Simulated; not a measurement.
# Ru vacancy + Pt on the Ru site (hcp Ru host)

All values below come from PBE, PAW (plane waves to 420 eV). Details: 48-site cell; 4×4×4 shifted k-points; start: the Ru site; Ru 2.72 Å away; no spin–orbit coupling; not converged in cell size; the relaxation kept the symmetry of the starting site; relaxed from one start, so a lower configuration may exist; flagged in the runs: a host that isn't quite at rest in this cell.

Neighbours after relaxation, in Å: of the emptied site: Ru 2.63, Ru 2.63, Ru 2.64, Ru 2.64, Ru 2.65, Ru 2.65, Pt 2.68, Ru 2.70 (the shell may go on); of the Pt atom: Ru 2.68, Ru 2.68, Ru 2.69, Ru 2.69, Ru 2.70, Ru 2.70, Ru 2.73, Ru 2.73 (the shell may go on).

Formation energies E_f are those of the neutral cell. Chemical conditions: host crystal and elements as references (Δμ(Ru) = 0.00 eV, Δμ(Pt) = 0.00 eV; Pt taken from its element, since no compound that bounds it was computed at this level; only phases computed here count, gases as isolated molecules at 0 K). Reference phases: Pt: fcc Pt, Ru: hcp Ru.

The name describes the start; the neighbours show where the atoms ended.

```csv
charge,moment (μB),largest move off a lattice site (Å),"E_f, host crystal and elements as references (eV)"
0,not spin-polarised,0.05,2.50
```

Flagged in the runs: a host that isn't quite at rest in this cell.

All states together cost roughly 40 core-minutes.
